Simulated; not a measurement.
How a calculation on NiI₂ (R-3m, 3 atoms in the cell) responds to its settings

```yaml
crystal:
  lattice:
    - [1.94600, 1.12352, 6.54467]
    - [-1.94600, 1.12352, 6.54467]
    - [0.00000, -2.24705, 6.54467]
  atoms:
    - { symbol: Ni, position: [0.00000, 0.00000, 0.00000], spin: 2.0 }
    - { symbol: I, position: [0.25000, 0.25000, 0.25000] }
    - { symbol: I, position: [0.75000, 0.75000, 0.75000] }
```
(The spins are starting values, not results.)

Base run A: LDA (PW92), default PAW files made with PBE run with an electronic-structure code, self-consistent single point.

Its settings: kpoints.mp_grid.grid = 8 8 8; kpoints.mp_grid.shift = 0.5 0.5 0.5; hamiltonian.xc = lda; hamiltonian.pseudopotentials = {kind: paw} (the program's default PAW files); magnetization.spin_polarized = true; scf.occupations.method = methfessel_paxton; scf.occupations.width = 0.272 eV.

The starting cell comes from a database of published, mostly measured structures (it also holds non-ambient and calculated ones), without a prior relaxation at this level. With one magnetic atom in the cell only a parallel order is possible. In the base run, with a pressure of about -6 GPa the cell is away from its equilibrium volume at this level. In the base run, forces exceed 1 eV/Å. The program's pressure includes its estimate of the finite-basis (Pulay) stress.

ΔF is the free energy per atom less that of run A. 

Runs:
- B: scf.algorithm: default → direct_min
- C: scf.eigensolver.kind: default (the program chose band_cg) → davidson
- D: basis.precision: default → f64
- E: scf.self_checks: default → high

```json
[
 {"run": "A", "ΔF (meV/atom)": "0.00", "pressure (GPa)": "-5.68", "largest force (eV/Å)": "1.178", "size of the net moment (μB/atom)": "0.58", "iterations": "19"},
 {"run": "B", "ΔF (meV/atom)": "0.00", "pressure (GPa)": "-5.68", "largest force (eV/Å)": "1.178", "size of the net moment (μB/atom)": "0.58", "iterations": "18"},
 {"run": "C", "ΔF (meV/atom)": "0.00", "pressure (GPa)": "-5.68", "largest force (eV/Å)": "1.178", "size of the net moment (μB/atom)": "0.58", "iterations": "21"},
 {"run": "D", "ΔF (meV/atom)": "0.00", "pressure (GPa)": "-5.68", "largest force (eV/Å)": "1.178", "size of the net moment (μB/atom)": "0.58", "iterations": "19"},
 {"run": "E", "ΔF (meV/atom)": "0.00", "pressure (GPa)": "-5.68", "largest force (eV/Å)": "1.178", "size of the net moment (μB/atom)": "0.58", "iterations": "19"}
]
```

Runs B, C, D, E ended on the same solution as A (within 1 meV/atom and 0.1 μB a site). The fewest iterations to that state were 18 (B); the most were 21.

Keys are those of the program.
